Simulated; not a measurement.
We consider rock-salt TaC, described by r²SCAN (PAW).

A relaxed, unreconstructed slab of the (110) face has 16 atoms, two equal faces of 14.080 Å² each and an energy of -81572.8091 eV. A bulk cell of 4 atoms with the same orientation and in-plane k mesh has -20394.7289 eV. Energies are extrapolated to zero smearing.

Settings: plane-wave cutoff 500 eV, 10×14×1 k mesh (along the axes of the cell as run), Fermi–Dirac smearing 0.05 eV, scalar-relativistic PAW data made under PBE.

Worked out: γ = (E_slab − N E_bulk per atom)/2A = [-81572.8091 − 16 × (-20394.7289/4)]/(2 × 14.080) = 0.2169 eV/Å². With 16.022 J/m² per eV/Å² this is 3.47 J/m², or 3.05 eV per surface cell and face.
